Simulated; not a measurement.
```
Pb
1.0
    3.55963     0.00000     0.00000
   -1.77981     3.08273     0.00000
    0.00000     0.00000    23.32204
Pb
8
Direct
  0.00000   0.00000   0.00000
  0.66667   0.33333   0.12600
  0.33333   0.66667   0.24891
  0.00000   0.00000   0.37423
  0.33333   0.66667   0.50000
  0.00000   0.00000   0.62577
  0.33333   0.66667   0.75109
  0.66667   0.33333   0.87400
```

All values below come from PBE (plane waves to 420 eV, PAW). No spin–orbit coupling; with an element this heavy it can change small energy differences between stackings. Its k-point mesh 27×27×6, Fermi–Dirac width 0.1 eV.

Problem. Which polytype is this, and how does it compare with the cubic form?

Solution. Pb 8H (hcchhhcc), stacking ACBABABC, hexagonality 50 %, space group P-6m2 (a stacking that need not occur in nature); +8 meV/atom against 3C, layer spacing over a = 0.8190 (ideal 0.8165).
